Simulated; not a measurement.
Model: beta-cristobalite SiO2(111) with single silanols, 2x2 cell, lowest Si atoms H-capped and held; cell 10.3 x 10.3 Å at 60°; in-plane lattice constant set by hand; about 7 Å thick over the host's atoms, 24 atoms held. Level of theory: PBE-D3(BJ) (plane waves to 420 eV, PAW). Sampling: 1x1x1 k points. The slab states were run without spin polarisation. No Hubbard U. Results hold for this slab, coverage and mesh. All energies are electronic energies at 0 K, without vibrations. Each state was relaxed from one prepared geometry.

End state of this step: H2O attacks the fragment of TiCl4 (twice exchanged) and HCl forms. Atoms near the product:

```
atom     x (Å)   y (Å)   z (Å)
------  ------  ------  ------
O(48)    5.294   7.774   8.986
O(52)    7.406  12.850   9.100
H(53)    7.944  13.542   9.516
O(54)   10.045   8.582   9.318
H(55)    9.546   9.201   9.890
Ti(a0)   6.115   6.413   9.886
Cl(a2)   4.491   5.381  11.016
Cl(a4)   7.982  10.172  11.190
O(d0)    7.243   7.218  11.079
H(d1)    7.558   8.917  11.228
H(d2)    8.078   6.781  11.325
```

Problem. What energy does it take to move HCl into the gas, one a cell, with the surface relaxed behind it, and what are its closest contacts before it leaves?

Solution. 0.41 eV. Its closest contacts to the rest of the cell: H(d1)...O(d0) 1.73 Å, H(d1)...H(d2) 2.20 Å, Cl(a4)...H(55) 2.25 Å.

The cristobalite slab is an idealised model of a hydroxylated silica surface, not a relaxed bulk phase.
